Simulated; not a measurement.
A set of cells, compared by their density of states at the Fermi level.

Cell A: Be (hcp, P6₃/mmc), 2 atoms in the cell, k-point mesh 30×30×16 on the run's own vectors.
```cif
data_Be2
_chemical_formula_sum 'Be2'
_space_group_name_H-M_alt 'P 1'
_space_group_IT_number 1
_cell_length_a 2.26394
_cell_length_b 2.26394
_cell_length_c 3.56263
_cell_angle_alpha 90.000
_cell_angle_beta 90.000
_cell_angle_gamma 120.000
loop_
_space_group_symop_operation_xyz
  'x, y, z'
loop_
_atom_site_label
_atom_site_type_symbol
_atom_site_fract_x
_atom_site_fract_y
_atom_site_fract_z
_atom_site_occupancy
Be1 Be 0.33333 0.66667 0.25000 1
Be2 Be 0.66667 0.33333 0.75000 1
```

Cell B: Mg (hcp, P6₃/mmc), 2 atoms in the cell, k-point mesh 24×24×12 on the run's own vectors.
```xyz
2
Lattice="3.1945 0.0000 0.0000 -1.5972 2.7665 0.0000 0.0000 0.0000 5.1978" Properties=species:S:1:pos:R:3 pbc="T T T"
Mg     0.0000     1.8443     1.2995
Mg     1.5972     0.9222     3.8984
```

Cell C: Al (fcc, Fm-3m), 1 atom in the cell, k-point mesh 26×26×26 on the run's own vectors.
```cif
data_Al
_chemical_formula_sum 'Al1'
_space_group_name_H-M_alt 'P 1'
_space_group_IT_number 1
_cell_length_a 2.85733
_cell_length_b 2.85733
_cell_length_c 2.85733
_cell_angle_alpha 60.000
_cell_angle_beta 60.000
_cell_angle_gamma 60.000
loop_
_space_group_symop_operation_xyz
  'x, y, z'
loop_
_atom_site_label
_atom_site_type_symbol
_atom_site_fract_x
_atom_site_fract_y
_atom_site_fract_z
_atom_site_occupancy
Al1 Al 0.00000 0.00000 0.00000 1
```

All numbers come from an electronic-structure code, plane waves with PAW, its PAW set soft_1, cutoff 500 eV. The structures are at rest with PBE; other levels are single points on them. Neutral cells; Fermi-Dirac smearing of at most 0.10 eV in the solids, energies taken to zero width. The lattices are those relaxed with PBE, so at other levels the solids can be strained. A dispersion term ran beside these levels; it doesn't touch the electrons. Both spins, broadened by a Gaussian of 0.2 eV on the run's mesh.

What does r2SCAN give for the density of states at the Fermi level of each cell (states/eV per atom)?


```tsv
cell	r2SCAN
A	0.05
B	0.36
C	0.35
```

With r2SCAN the value is clearly lowest for A. B and C are too close to rank with this broadening on these meshes.
